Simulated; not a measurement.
## What Te → S does to PbTe

Base system: PbTe in the rock salt structure (space group Fm-3m, No. 225; a = 6.5694 Å).

Modification: every Te is replaced by S, then cell and atoms are relaxed.

The values are results of Kohn–Sham DFT with the PBE functional, run with PAW and 420 eV plane waves, no SOC, earlier PAW set, not measurements. Γ-centred 10×10×10 mesh, Fermi–Dirac width 0.05 eV, for the changed cell.

```csv
quantity,base,changed,shift
volume per atom,35.44 Å³,27.12 Å³,-8.32 Å³
lattice parameter a,12.414 bohr,11.355 bohr,-1.059 bohr
space group,Fm-3m (No. 225),Fm-3m (No. 225),–
band gap,0.83 eV,0.50 eV,-0.33 eV
gap character,direct at L,direct at L,–
width of the top valence band,2.51 eV,3.15 eV,+0.64 eV
electron mass,"0.31 mₑ along k, 0.11 mₑ across (at L)",0.16 mₑ (at L),–
hole mass,"0.50 mₑ along k, 0.092 mₑ across (at L)","0.19 mₑ along k, 0.13 mₑ across (at L)",–
```

Spin-orbit coupling, left out here, strongly narrows the gaps of lead chalcogenides, most of all that of PbTe. The fall of the gap from PbTe to PbS therefore belongs to this level: the measured gap of PbS is the larger one. Effective masses come from finite differences of ±0.01 Å⁻¹. Along k means along the line from Γ to the band edge. No phonon test of stability was made.
